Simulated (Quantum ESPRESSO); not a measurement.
Output of a Quantum ESPRESSO run (abridged):

```
     G-vector sticks info
     --------------------
     sticks:   dense  smooth     PW     G-vecs:    dense   smooth      PW
     Sum        1597     805    253                42087    14841    2637

     bravais-lattice index     =            2
     lattice parameter (alat)  =      12.0320  a.u.
     unit-cell volume          =     435.4631 (a.u.)^3
     number of atoms/cell      =            3
     number of atomic types    =            2
     number of electrons       =        43.00
     number of Kohn-Sham states=           26
     kinetic-energy cutoff     =      40.0000  Ry
     charge density cutoff     =     320.0000  Ry
     scf convergence threshold =      1.0E-10
     mixing beta               =       0.7000
     number of iterations used =            8  plain     mixing
     Exchange-correlation= SLA  PW   PSX  PSC
                           (   1   4  10   8   0   0   0)

     crystal axes: (cart. coord. in units of alat)
               a(1) = (  -0.500000   0.000000   0.500000 )
               a(2) = (   0.000000   0.500000   0.500000 )
               a(3) = (  -0.500000   0.500000   0.000000 )

     reciprocal axes: (cart. coord. in units 2 pi/alat)
               b(1) = ( -1.000000 -1.000000  1.000000 )
               b(2) = (  1.000000  1.000000  1.000000 )
               b(3) = ( -1.000000  1.000000 -1.000000 )

     ./sn_pbesol_v1.4.uspp.F.UPF
     Pseudo is Ultrasoft + core correction, Zval = 14.0
     Using radial grid of  891 points,  6 beta functions with:
     Q(r) pseudized with  8 coefficients,  rinner =    1.350   1.350   1.350
                                                       1.350   1.350

     ./ir_pbesol_v1.2.uspp.F.UPF
     Pseudo is Ultrasoft + core correction, Zval = 15.0
     Using radial grid of  983 points,  7 beta functions with:
     Q(r) pseudized with  8 coefficients,  rinner =    1.400   1.400   1.400
                                                       1.400   1.400

     atomic species   valence    mass     pseudopotential
     Sn               14.00   118.71000     Sn( 1.00)
     Ir               15.00   192.21700     Ir( 1.00)

     48 Sym. Ops., with inversion, found

     point group O_h (m-3m)
     there are 10 classes
   Cartesian axes

     site n.     atom                  positions (alat units)
         1        Sn     tau(   1) = (  -0.7500000   0.7500000   0.7500000  )
         2        Sn     tau(   2) = (  -0.2500000   0.2500000   0.2500000  )
         3        Ir     tau(   3) = (   0.0000000   0.0000000   0.0000000  )

   Crystallographic axes

     site n.     atom                  positions (cryst. coord.)
         1        Sn     tau(   1) = (  0.7500000  0.7500000  0.7500000  )
         2        Sn     tau(   2) = (  0.2500000  0.2500000  0.2500000  )
         3        Ir     tau(   3) = (  0.0000000  0.0000000  0.0000000  )

     number of k points=    72  Fermi-Dirac smearing, width (Ry)=  0.0073
                       cart. coord. in units 2pi/alat
        k(    1) = (   0.0000000   0.0000000   0.0000000), wk =   0.0011574
        k(    2) = (  -0.0833333   0.0833333  -0.0833333), wk =   0.0092593
        k(    3) = (  -0.1666667   0.1666667  -0.1666667), wk =   0.0092593
   [... 69 lines left out ...]

     Dense  grid:    42087 G-vectors     FFT dimensions: (  50,  50,  50)

     Smooth grid:    14841 G-vectors     FFT dimensions: (  36,  36,  36)

     Initial potential from superposition of free atoms

     starting charge      40.4999, renormalised to      43.0000

     negative rho (up, down):  3.838E-01 0.000E+00

     Self-consistent Calculation

     iteration #  1     ecut=    40.00 Ry     beta= 0.70
     Davidson diagonalization with overlap

---- Real-time Memory Report at c_bands before calling an iterative solver
           220 MiB given to the printing process from OS
            86 MiB allocation reported by mallinfo(arena+hblkhd)
------------------
     ethr =  1.00E-02,  avg # of iterations =  3.4

     negative rho (up, down):  2.780E-01 0.000E+00

     total energy              =    -497.42194120 Ry
     estimated scf accuracy    <       4.42904102 Ry

     iteration #  2     ecut=    40.00 Ry     beta= 0.70
     Davidson diagonalization with overlap

---- Real-time Memory Report at c_bands before calling an iterative solver
           285 MiB given to the printing process from OS
           104 MiB allocation reported by mallinfo(arena+hblkhd)
------------------
     ethr =  1.00E-02,  avg # of iterations =  3.0

     negative rho (up, down):  3.248E-01 0.000E+00

     total energy              =    -498.41494124 Ry
     estimated scf accuracy    <       6.95130969 Ry

     iteration #  3     ecut=    40.00 Ry     beta= 0.70
     Davidson diagonalization with overlap

---- Real-time Memory Report at c_bands before calling an iterative solver
           286 MiB given to the printing process from OS
           104 MiB allocation reported by mallinfo(arena+hblkhd)
------------------
     ethr =  1.00E-02,  avg # of iterations =  2.1

     negative rho (up, down):  3.212E-01 0.000E+00

     total energy              =    -499.51505659 Ry
     estimated scf accuracy    <       0.05102895 Ry

   [... 6 blocks of this kind left out ...]

     iteration # 10     ecut=    40.00 Ry     beta= 0.70
     Davidson diagonalization with overlap

---- Real-time Memory Report at c_bands before calling an iterative solver
           289 MiB given to the printing process from OS
           107 MiB allocation reported by mallinfo(arena+hblkhd)
------------------
     ethr =  1.57E-10,  avg # of iterations =  2.0

     negative rho (up, down):  3.202E-01 0.000E+00

     total energy              =    -499.54659870 Ry
     estimated scf accuracy    <          1.3E-09 Ry

     iteration # 11     ecut=    40.00 Ry     beta= 0.70
     Davidson diagonalization with overlap

---- Real-time Memory Report at c_bands before calling an iterative solver
           289 MiB given to the printing process from OS
           107 MiB allocation reported by mallinfo(arena+hblkhd)
------------------
     ethr =  3.07E-12,  avg # of iterations =  5.2

     negative rho (up, down):  3.202E-01 0.000E+00

     End of self-consistent calculation

          k = 0.0000 0.0000 0.0000 (  1837 PWs)   bands (ev):

   -34.2085 -34.2085 -34.2085  -7.2205  -7.2205  -7.1049  -7.1049  -7.1049
    -6.9505  -6.9505  -6.9505  -6.8210  -6.8210   2.7513   9.8751   9.8751
     9.8751  11.9144  12.1096  12.1096  17.8007  17.8007  17.8008  18.0871
    18.0871  18.0871

     occupation numbers
     1.0000   1.0000   1.0000   1.0000   1.0000   1.0000   1.0000   1.0000
     1.0000   1.0000   1.0000   1.0000   1.0000   1.0000   1.0000   1.0000
     1.0000   1.0000   1.0000   1.0000   0.0000   0.0000   0.0000   0.0000
     0.0000   0.0000

          k =-0.0833 0.0833-0.0833 (  1874 PWs)   bands (ev):

   -34.2086 -34.2085 -34.2085  -7.2138  -7.2138  -7.1044  -7.1022  -7.1022
    -6.9530  -6.9530  -6.9520  -6.8281  -6.8281   2.8365   9.5035   9.9189
     9.9189  12.0761  12.0761  12.3306  16.4291  17.2376  17.2376  18.1944
    18.2871  18.2872

     occupation numbers
     1.0000   1.0000   1.0000   1.0000   1.0000   1.0000   1.0000   1.0000
     1.0000   1.0000   1.0000   1.0000   1.0000   1.0000   1.0000   1.0000
     1.0000   1.0000   1.0000   1.0000   0.0000   0.0000   0.0000   0.0000
     0.0000   0.0000

   [... 70 blocks of this kind left out ...]

     the Fermi energy is    14.2008 ev

!    total energy              =    -499.54659870 Ry
     estimated scf accuracy    <          1.8E-11 Ry
     smearing contrib. (-TS)   =      -0.00336177 Ry
     internal energy E=F+TS    =    -499.54323693 Ry

     The total energy is F=E-TS. E is the sum of the following terms:
     one-electron contribution =    -140.92085524 Ry
     hartree contribution      =     103.51328567 Ry
     xc contribution           =    -135.53429588 Ry
     ewald contribution        =    -326.60137148 Ry

     convergence has been achieved in  11 iterations

     negative rho (up, down):  3.202E-01 0.000E+00

     Forces acting on atoms (cartesian axes, Ry/au):

     atom    1 type  1   force =     0.00000000    0.00000000   -0.00000000
   [... zero for the other atoms too ...]

     Total force =     0.000000     Total SCF correction =     0.000000

     negative rho (up, down):  3.202E-01 0.000E+00
          total   stress  (Ry/bohr**3)                   (kbar)     P=      -14.21
  -0.00009662   0.00000000   0.00000000          -14.21        0.00        0.00
   0.00000000  -0.00009662  -0.00000000            0.00      -14.21       -0.00
   0.00000000  -0.00000000  -0.00009662            0.00       -0.00      -14.21

   JOB DONE.
```

Problem. What input produced this log?

Solution. Other spellings and defaults could give the same log, and not every line can be read from it. The input that was run (DFT, PBEsol, plane waves, GBRV 1.5 ultrasoft (PBESOL) pseudopotentials):

```fortran
&CONTROL
    calculation = 'scf',
    prefix = 'Sn2Ir',
    outdir = './tmp/',
    pseudo_dir = './',
    verbosity = 'high',
    tprnfor = .true.,
    tstress = .true.,
/
&SYSTEM
    ibrav = 2,
    celldm(1) = 12.0319807218,
    nat = 3,
    ntyp = 2,
    ecutwfc = 40,
    ecutrho = 320,
    occupations = 'smearing',
    smearing = 'fermi-dirac',
    degauss = 0.0073499,
/
&ELECTRONS
    conv_thr = 1e-10,
/
ATOMIC_SPECIES
Sn   118.7100  sn_pbesol_v1.4.uspp.F.UPF
Ir   192.2170  ir_pbesol_v1.2.uspp.F.UPF
ATOMIC_POSITIONS {alat}
Sn   -0.7500000000    0.7500000000    0.7500000000
Sn   -0.2500000000    0.2500000000    0.2500000000
Ir    0.0000000000    0.0000000000    0.0000000000
K_POINTS {automatic}
12 12 12  0 0 0
```

The starting cell comes from a database of computed structures (which also holds hypothetical and non-ambient phases and stackings), without a prior relaxation at this level. Spin polarisation is off.
